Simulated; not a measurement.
germanium, cell Ge64, at 600 K and a fixed volume of 23.89 Å³/atom (total pressure 3.1 GPa in the classical run, on this k-sampling). Calculation: PBE (plane waves, PAW). k-points: Γ only. The nuclei were sampled twice by Langevin dynamics: as classical particles (1.1 ps), and as quantum particles by path-integral MD with a ring of 3 beads (0.8 ps). The classical run's thermal shifts (except in the mean bond length) were scaled from its mean of 626 K to the target; the quantum run's were not, though the centres of its rings averaged 586 K, which alone can shift the small differences below by about their own size. k_BT = 51.7 meV.

```json
[
 {"quantity": "kinetic energy of the nuclei (meV/atom)", "classical nuclei": "78", "quantum nuclei": "79"},
 {"quantity": "potential energy above the static lattice (meV/atom)", "classical nuclei": "79 ± 2", "quantum nuclei": "81 ± 1"},
 {"quantity": "pressure above the static lattice's (GPa)", "classical nuclei": "0.97 ± 0.04", "quantum nuclei": "0.94 ± 0.04"},
 {"quantity": "U_iso of Ge (mean-square displacement along one axis)", "classical nuclei": "0.014 Å²", "quantum nuclei": "0.014 Å²"},
 {"quantity": "Ge-Ge bond: mean and spread (Å)", "classical nuclei": "2.507, 0.092", "quantum nuclei": "2.507, 0.093"}
]
```

Quantum less classical: total energy +3 ± 3 meV/atom, pressure -0.03 ± 0.05 GPa. The beads spread about their centres by 0.02 Å (Ge) rms. These differences in total energy and pressure are no larger than their error bars, so the runs resolve no quantum effect on either. The small cell and the single k-point also limit the absolute values.
